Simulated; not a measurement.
Start from AlAs in the zinc blende structure (space group F-43m, No. 216; a = 5.677 Å).

It is then changed as follows: a fraction x = 0.75 of the Al sites is given to Ga, ordered in a cell of 8 atoms (starting symmetry Pmm2) and fully relaxed.

The other end (x = 1) is GaAs in the zinc blende structure (space group F-43m, No. 216): 22.73 Å³/atom, gap 0.97 eV (both with r2SCAN).

Levels (PAW, earlier PAW set): r2SCAN (500 eV, spin-orbit coupling left out); HSE06 (420 eV, no SOC).

The geometry is relaxed with r2SCAN.

```
Quantity           Value
---------------  -------
r2SCAN band gap  1.31 eV
```

With HSE06 at the same geometry, the band gap grows by 0.37 eV to 1.68 eV.

Single points use the geometry relaxed with r2SCAN. Each cell is one ordered arrangement of few atoms, which overstates ordering effects compared with a random alloy. Whether these cells are dynamically stable was not tested.
